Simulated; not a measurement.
The parent structure is TiTe2 in the CdI2 type structure (space group P-3m1, No. 164; a = 3.618 Å, c = 6.225 Å; layered, stacked along the Cartesian z axis).

Calculations: DFT with PBEsol-D3(BJ), PAW potentials and a 420 eV plane-wave cutoff, scalar-relativistic without spin-orbit coupling.

One change was made to it. Results:

The c/a ratio shrinks by 0.371 (1.721 → 1.350); the shortest interatomic distance falls by 0.839 Å to 1.873 Å.

Task: Name the change that was made.
A. Te → H
B. Te → I
C. Te → Sb

Result: A, Te → H. For comparison, the c/a ratio in the other runs: Te → I gives 1.830; Te → Sb gives 1.960.

Stability against distortions was not tested. As relaxed here, TiH2 and TiSb2 are hypothetical phases, not in the database extracts checked. For TiI2 in this form, whether it has been made was not checked. All final runs are without spin polarisation. TiH2 changed shape or symmetry markedly on relaxing and may have left the parent's structure type. TiI2 and TiSb2 have a high density of states at the Fermi level and may be magnetic at this level.
